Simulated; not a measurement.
Given:

```
Si
1.0
    3.70306     0.00000     0.00000
   -1.85153     3.20695     0.00000
    0.00000     0.00000     6.13749
Si
4
Direct
  0.33333   0.66667   0.00094
  0.66667   0.33333   0.50094
  0.33333   0.66667   0.37406
  0.66667   0.33333   0.87406
```

Level of theory: r2SCAN with spin-orbit coupling, rigid bands (plane waves, PAW). Condition of this run: hydrostatic pressure of 10.8 GPa (compression positive) (the target of the relaxation). Geometry: cell and atoms relaxed with PBEsol, then loaded as said.

Predict the hole conductivity mass (n e² τ/σ) at 300 K, by direction if it differs.

0.37 (x), 0.37 (y), 0.52 (z) mₑ.

What conductivity effective mass do dilute electrons have at 300 K?

0.191 (x), 0.191 (y), 1.06 (z) mₑ.

And the band gap?

0.35 eV at this level; semilocal functionals usually fall short of the measured gap.

Rigid bands, one relaxation time for all states, no polarons. Geometry: cell and atoms relaxed with PBEsol.

Si under load (space group P6_3/mmc) is not the form stable at room temperature and pressure; it is a metastable, high-pressure, high- or low-temperature or hypothetical form.
